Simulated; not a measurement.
Sn: response to strain

Consider Sn in the diamond structure (space group Fd-3m, No. 227; a = 6.656 Å; relaxed with 0.1 eV smearing). Axes: x, y, z lie along the cube axes.

Strains are applied to the cell and any free atomic positions relax; under biaxial strain the out-of-plane vector relaxes too.

Level of theory: PBE, without spin-orbit coupling.

Notes on the quantities. energy relative to the base: free energy F.

```tsv
biaxial strain, plane normal [111], relaxed out of plane (%)	energy relative to the base (meV/atom)
0	0.0
0.42	0.3
0.83	1.2
1.25	2.7
1.67	?
2.08	7.4
2.5	10.5
```

Task: Fit ΔE = Aε² + Bε³ (ε in %) to the rows shown and predict the withheld row.

Result: Least squares on the printed values gives A = 1.80 and B = -0.047 meV/atom (largest residual 0.0 meV/atom); this predicts 4.8 meV/atom, and the run gives 4.8 meV/atom, in agreement.

Whether these cells are dynamically stable was not tested.
